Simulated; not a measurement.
Consider a (001) superlattice of 1 double layers of BeTe and 5 of ZnSe (both in the zinc blende type), in-plane lattice that of ZnSe; the cell holds Be1Te1Zn5Se5; its two interfaces are unlike, and offsets are their mean.

Calculation: PBE (plane waves to 420 eV, PAW). Spin–orbit coupling is left out; with elements this heavy it can move edges by tenths of an eV. Its k-point mesh 6×6×2, Fermi–Dirac width 0.01 eV.

Problem. Predict its period and gap.

Solution. 
| Item | Result |
|---|---|
| period | 17.14 Å |
| in-plane lattice vector | 4.054 Å |
| strain of bulk BeTe held on this lattice, in plane and along the normal | +1.22 %, then -0.94 % |
| PBE gap of the superlattice over the mesh and listed points off it | 1.14 eV |
